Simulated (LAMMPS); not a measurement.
LAMMPS 22 Jul 2025, classical MD, Tersoff (SiO.tersoff): SiO2, 20109 atoms.

```text
units metal
atom_style atomic
read_data unit.data
replicate 12 12 12
pair_style tersoff
pair_coeff * * SiO.tersoff Si O
region ball sphere $(lx/2) $(ly/2) $(lz/2) $(lx/2.05) side out units box
delete_atoms region ball
change_box all x delta 0.0 $(lx) y delta 0.0 $(ly) z delta 0.0 $(lz) units box
velocity all create 3000 4928 dist gaussian loop geom
fix 1 all nve
fix 2 all langevin 1500 1500 0.04 9876 zero yes
timestep 0.001
thermo 100
run 300
reset_timestep 0
write_restart start.rst
```

```text
read_restart start.rst
pair_style tersoff
pair_coeff * * SiO.tersoff Si O
neighbor 2.0 bin
neigh_modify every 1 delay 0 check yes
fix 1 all nve
timestep 0.001
thermo_style custom step temp pe etotal press
thermo_modify format float %.10g
thermo 100
group probe id 1:48
dump probe probe custom 1000000 forces.txt id fx fy fz
dump_modify probe sort id format float %.8g
run 600
```

box: 175.2 × 175.2 × 175.2 Å, the particle off centre in vacuum.

start: generated ideal β-cristobalite lattice, warmed in an untimed run.

Compared values: energy and forces of the first step, drift over the run.

Machine: one whole node, Arm Neoverse V2, 96 cores on 1 socket, no SMT, 1 L3 cache group.

Times are wall-clock medians of two to five runs, from launch to exit, with nothing else on the machine. Unless noted, each process is bound to its own block of adjacent cores. The times hold for this build (PyPI wheel: MPICH, OPENMP and OPT packages). Scratch files lie in a memory file system. A preparatory run goes ahead and isn't timed.

Started as
```bash
# ahead of the timed run: OMP_NUM_THREADS=1 mpirun -np 48 lmp -in in.warm -log none -nocite
OMP_NUM_THREADS=1 mpirun -np 64 lmp -in in.lmp -log log.lammps -nocite
```
(64 ranks, balance = none (default)) it takes 1.7 s and 21 neighbour list builds.

Q: Estimate the wall time with balance = fix b all balance 200 1.1 shift xyz 10 1.05 weight time 0.8.

A: About 0.45 s (3 runs within 2 %): 3.8× as fast. The largest move is in other (Other): 1.2 s to 0.0067 s. The slowest rank's pair time is 8.07 times the mean in the first run and 1.21 times in the second; the others wait. Neighbour list builds go from 21 to 24. Change in the result: energy equal as printed, forces on 48 atoms equal as printed, drift of the total energy equal as printed.
